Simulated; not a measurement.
Cell and atoms of amorphous silicon nitride (Si45N60):

```
CELL_PARAMETERS angstrom
     10.59613     0.00000     0.00000
      0.00000    10.59613     0.00000
      0.00000     0.00000    10.59613
ATOMIC_POSITIONS crystal
  Si 0.52697 0.95976 0.49593
  Si 0.03969 0.04029 0.04803
  Si 0.73258 0.32093 0.39309
  Si 0.16889 0.40680 0.89920
  Si 0.53991 0.12899 0.95697
  Si 0.33580 0.61456 0.90587
  Si 0.42630 0.82696 0.30635
  Si 0.97064 0.68376 0.63944
  Si 0.78669 0.87980 0.00205
  Si 0.85367 0.48833 0.78872
  Si 0.69434 0.31064 0.91487
  Si 0.31144 0.03260 0.60205
  Si 0.33407 0.02877 0.13228
  Si 0.23990 0.47228 0.42308
  Si 0.56305 0.60870 0.72851
  Si 0.93673 0.88848 0.77324
  Si 0.69224 0.86202 0.72660
  Si 0.37681 0.56026 0.20398
  Si 0.10500 0.14867 0.77765
  Si 0.05227 0.65553 0.90787
  Si 0.96738 0.27295 0.97876
  Si 0.85640 0.54903 0.27339
  Si 0.20672 0.75919 0.46377
  Si 0.74648 0.59400 0.01880
  Si 0.66841 0.48267 0.55510
  Si 0.44924 0.26743 0.52665
  Si 0.94790 0.79106 0.36478
  Si 0.20438 0.31647 0.62522
  Si 0.17743 0.96439 0.33462
  Si 0.44236 0.66469 0.47286
  Si 0.01588 0.79652 0.14637
  Si 0.23592 0.20762 0.32562
  Si 0.80106 0.91374 0.52546
  Si 0.62571 0.42582 0.14992
  Si 0.92749 0.12526 0.38462
  Si 0.07037 0.03148 0.56622
  Si 0.42804 0.36612 0.81430
  Si 0.56300 0.86352 0.04934
  Si 0.11392 0.41750 0.18687
  Si 0.70982 0.94221 0.28266
  Si 0.77187 0.17264 0.15701
  Si 0.27104 0.79195 0.04896
  Si 0.43453 0.87773 0.81654
  Si 0.95934 0.40897 0.45595
  Si 0.35757 0.30487 0.09311
  N  0.43008 0.82566 0.49339
  N  0.68943 0.94163 0.12203
  N  0.41637 0.87419 0.13376
  N  0.03560 0.89745 0.27758
  N  0.94225 0.90375 0.04048
  N  0.11388 0.72229 0.04478
  N  0.46064 0.41715 0.16932
  N  0.18234 0.56205 0.86089
  N  0.30268 0.06375 0.28739
  N  0.06287 0.40094 0.02662
  N  0.92431 0.01428 0.50243
  N  0.60590 0.33441 0.49954
  N  0.55825 0.93947 0.33675
  N  0.84232 0.80832 0.64559
  N  0.36860 0.33084 0.66202
  N  0.03797 0.72762 0.49083
  N  0.19490 0.96608 0.07040
  N  0.66240 0.45113 0.99050
  N  0.72657 0.55536 0.18177
  N  0.68052 0.74479 0.00327
  N  0.22503 0.51716 0.26603
  N  0.79026 0.83609 0.38520
  N  0.19471 0.93239 0.51303
  N  0.56214 0.77118 0.75722
  N  0.31873 0.35511 0.93989
  N  0.79302 0.48624 0.43135
  N  0.41939 0.15296 0.06814
  N  0.21611 0.28338 0.18261
  N  0.33428 0.77822 0.89245
  N  0.06974 0.14822 0.93141
  N  0.79561 0.08156 0.29385
  N  0.93091 0.68952 0.23829
  N  0.09466 0.12664 0.37724
  N  0.94391 0.52821 0.65909
  N  0.79159 0.92197 0.84495
  N  0.18440 0.14766 0.62214
  N  0.54989 0.25894 0.84625
  N  0.54976 0.58999 0.56344
  N  0.69947 0.50680 0.71907
  N  0.11720 0.39855 0.50505
  N  0.66047 0.95783 0.59411
  N  0.43974 0.10073 0.52265
  N  0.70131 0.30355 0.23454
  N  0.25654 0.81505 0.31306
  N  0.68528 0.17979 0.01674
  N  0.02633 0.01479 0.72548
  N  0.12191 0.31557 0.76857
  N  0.98083 0.44002 0.28790
  N  0.03010 0.75545 0.77896
  N  0.32500 0.31602 0.42490
  N  0.88649 0.59252 0.92203
  N  0.87678 0.26545 0.45056
  N  0.53263 0.96558 0.92181
  N  0.46199 0.65950 0.30793
  N  0.34866 0.63564 0.06780
  N  0.85232 0.33094 0.86410
  N  0.92791 0.17306 0.10440
  N  0.35375 0.98350 0.73905
  N  0.28640 0.61409 0.50185
  N  0.44999 0.53359 0.81780
```

Methods: PBE, scalar-relativistic without spin-orbit coupling; r2SCAN, scalar-relativistic without spin-orbit coupling. Neutral PBE cell, which sets geometry, pressure and energy: sampling: a 2×2×2 Γ-centred mesh; Fermi-Dirac width 0.02 eV; no spin polarisation.

Preparation: random packing, a CHGNet melt and quench, and a DFT relaxation. N atoms were pushed apart under 1.9 Å during the dynamics, to hinder bonds among them. The hot cell started wider than the set density and was brought back towards it in steps. It is the lowest in DFT energy of 2 quenches. It is a model cell: composition and starting density were chosen by hand, and all elements were melted together. No dispersion term was used. Its density started from a set value of 2.94 and ended at 2.94 g/cm³. Cooling (nominally 600 K/ps over its main leg) ran many orders faster than in experiment, which tends to leave more defects and strain. Values belong to this one cell and scatter from quench to quench. The volume was held where the preparation left it.

Question: Give the pressure, the energy against reference phases and the spacing of the highest filled and lowest empty levels.

Answer: 
- Pressure on a 2×2×2 Γ-centred mesh = -2.05 GPa
- Largest force and stress component on that mesh (the relaxation ran on the zone centre alone) = 0.11 eV/Å and 5.1 GPa
- Energy relative to beta Si3N4 (lowest mix at this level among the phases computed, not always the ambient ones) = 33.3 kJ/mol-atom
- Level gap on a 2×2×2 Γ-centred mesh (PBE) = 2.39 eV
- Level gap at the zone centre (PBE) = 2.40 eV
- Level gap at the zone centre (r2SCAN) = 2.84 eV
- Distance between the nearest levels spread over more than a fifth of the atoms or a third of the atoms of their main element (six at least) (PBE, zone centre) = 3.14 eV

Question: At PBE and the zone centre, how localised are the states just below and above the Fermi level (participation number: the atoms over which a state spreads)?

Answer: The highest filled state is spread over 5.3 atoms' worth, largest on N103, with weights by element (charge in smoothed Voronoi cells) N 0.90, Si 0.10. The lowest empty state is spread over 47.0 atoms' worth, largest on Si2, with weights by element (charge in smoothed Voronoi cells) N 0.51, Si 0.49.

At PBE the levels at the filled edge of the gap are localised (band-tail or defect states), and the nearest spread-out levels lie 3.1 eV apart at the zone centre.

Bonds are counted up to Si-Si 2.60 Å, Si-N 2.12 Å, N-N 1.70 Å. Two cations that share two anions don't count as bonded, nor two that share one unless they lie closer than Si-Si 2.38 Å.

A PBE run started with 1 μB on atoms that lack a bond or may hold spare charge lost its moments; other starts weren't tried.
